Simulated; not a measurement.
Consider a (110) superlattice of 1 layers of CdO and 9 of YN (both in the rock salt type), in-plane lattice that of CdO; the cell holds Cd1O1Y9N9.

Computed with PBE (plane waves to 420 eV, PAW). No spin–orbit coupling; PBE gaps are too small against experiment. Its k-point mesh 9×7×2, Fermi–Dirac width 0.01 eV.

Question: Predict its period and gap.

Answer: 
```
Quantity                                                             Result
------------------------------------------------------------------  -------
period                                                              17.49 Å
in-plane lattice vector                                             3.371 Å
PBE gap of the superlattice over the mesh and listed points off it  0.16 eV
```
